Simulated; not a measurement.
Surface energy of the (10-11) surface of graphite in its 1x1 cell, outermost plane spacing 0.34 Å in the ideal cut, worked from total energies, which count from the potentials' own zero.

Calculation: PBE with D3(BJ) dispersion (plane waves to 420 eV, PAW).

Model: 24-atom slab, 11.2 Å thick at the start, 15x6x1 mesh, Fermi-Dirac 0.1 eV, dipole correction, all atoms relaxed, which moves some by up to 2.6 Å: the open edges of neighbouring layers bond to each other, and the layers shift even in the middle of the slab, so the result is for this thin, reconstructed slab and not for the ideal cut; held to the part of the start's symmetry that mesh and held atoms allow; no spin, no spin-orbit, no U.

```csv
quantity,value
"slab, C24",-6020.2601 eV
"bulk cell, C4, on the slab's in-plane mesh",-1004.3389 eV
area of one face,17.450 Å²
```

Problem. What surface energy follows, as the mean over the slab's two faces?

Solution. the slab holds N = 6 bulk cells, so E(slab) − N·E(bulk) = 5.773 eV. Divided by 2A = 34.90 Å² this is 165.4 meV/Å², and with 1 eV/Å² = 16.02 J/m², γ = 2.65 J/m².
